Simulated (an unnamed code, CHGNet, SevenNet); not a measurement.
## GaSe (P-6m2, No. 187): properties by level of theory

```json
[
 {"level (code)": "CHGNet 0.3.0", "lattice constant a (Å)": "3.827", "c axis length (Å)": "16.140"},
 {"level (code)": "CHGNet-r²SCAN", "lattice constant a (Å)": "3.779", "c axis length (Å)": "15.978"},
 {"level (code)": "SevenNet-0", "lattice constant a (Å)": "3.821", "c axis length (Å)": "17.393"},
 {"level (code)": "SevenNet-l3i5", "lattice constant a (Å)": "3.820", "c axis length (Å)": "17.392"},
 {"level (code)": "PBE (unnamed code)", "lattice constant a (Å)": "3.815", "c axis length (Å)": "18.153"},
 {"level (code)": "r²SCAN+rVV10 (unnamed code)", "lattice constant a (Å)": "3.755", "c axis length (Å)": "16.067"}
]
```

Caveats: the cell comes from a level without a dispersion term, which matters for the spacing of layers, chains or molecules (PBE, and the CHGNet and SevenNet potentials, which were trained on PBE or r²SCAN data without such a term). The unnamed code's density-functional and Hartree–Fock values are scalar-relativistic unless marked +SOC, with PAW data made under PBE.

The computed numbers hold no vibrational or temperature effects.

The unnamed code is an electronic-structure program.
